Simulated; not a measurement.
Start from SiS$_{2}$ (space group Ibam, No. 72; a = 6.019 Å, b = 9.396 Å, c = 5.545 Å; made of chains).

It is then changed as follows: every S is replaced by Ru; the structure is relaxed again.

Levels (PAW): PBEsol (420 eV, without spin-orbit coupling); r2SCAN (500 eV, spin-orbit coupling left out).

The geometry is relaxed with PBEsol.

| Property | Result |
|---|---|
| PBEsol pressure | 0.0 GPa |

Question: How does going to r2SCAN change the pressure?

Answer: The pressure goes from zero to 2.3 GPa.

Single points use the geometry relaxed with PBEsol. Their cutoffs differ, which shifts pressures a little. Whether these cells are dynamically stable was not tested. As relaxed here, Ru2Si is a hypothetical phase, not in the database extracts checked. All final runs are without spin polarisation. Ru2Si (to I4/mcm) changed shape or symmetry markedly on relaxing and may have left the parent's structure type. No dispersion term is included in the PBEsol runs.
